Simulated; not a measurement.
## TiB2: strain tensor (xx, yy, zz, yz, xz, xy) = (+0.51, +1.10, −0.21, +1.07, −1.04, +1.03) %

Consider TiB2 (space group P6/mmm, No. 191; a = 3.0320 Å, c = 3.2243 Å). Axes: x lies along a and z along c of the hexagonal cell.

It is then changed as follows: strain tensor (xx, yy, zz, yz, xz, xy) = (+0.51, +1.10, −0.21, +1.07, −1.04, +1.03) %, atoms relaxed at fixed cell.

All numbers come from PBE, without spin-orbit coupling. Settings: 18×18×14 k-points, 0.05 eV Fermi–Dirac smearing.

| quantity | base | changed | shift |
|---|---|---|---|
| space group | P6/mmm (No. 191) | P-1 (No. 2) | – |
| shortest interatomic distance | 175.1 pm | 175.0 pm | -0.1 pm |
| energy relative to the base (free energy F) | 0 meV/atom | +12 meV/atom | +12 meV/atom |
| pressure (mean of the normal stresses, compression positive) | 0.0 GPa | -3.4 GPa | -3.4 GPa |
| band gap | zero | zero | – |
| stress (xx, yy, zz, yz, xz, xy; compression positive) (rough) | – | (-3.4, -6.7, -0.2, -5.4, 5.4, -5.9) GPa | – |

Final structure:

```yaml
crystal:
  lattice:
    - [3.04745, 0.03123, -0.03153]
    - [-1.49668, 2.63905, 0.04373]
    - [-0.03353, 0.03434, 3.21758]
  atoms:
    - { symbol: Ti, position: [0.00000, 0.00000, 0.00000] }
    - { symbol: B, position: [0.33292, 0.66689, 0.50018] }
    - { symbol: B, position: [0.66708, 0.33311, 0.49982] }
```

Cost of the whole job for the changed cell (relaxation, final SCF and bands): about 5 core-minutes (a rough figure).

Without a gap, meshes like the base's 18×18×14 leave anisotropic stresses uncertain by several tenths of a GPa, and small strain energies with them. Stability against distortions was not tested. All final runs are without spin polarisation.
